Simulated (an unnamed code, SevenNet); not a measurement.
For corundum In2O3 (high-pressure phase), the machine-learned potential SevenNet-0 (trained on PBE and PBE+U data) gives:

- lattice constant a: 5.580 Å
- lattice parameter c: 14.782 Å

### Question
What does r²SCAN+rVV10 (unnamed code, PAW) give for the same quantities?

### Answer

- lattice constant a: 5.498 Å (falls by 1.5 %)
- lattice parameter c: 14.489 Å (shrinks by 2.0 %)

Changes are worked out from the printed values.

Unless a cell is named, each level is at its own relaxed cell (SevenNet-0 13.29, r²SCAN+rVV10 12.64 Å³/atom).

The unnamed code's density-functional and Hartree–Fock values are scalar-relativistic unless marked +SOC, with PAW data made under PBE.
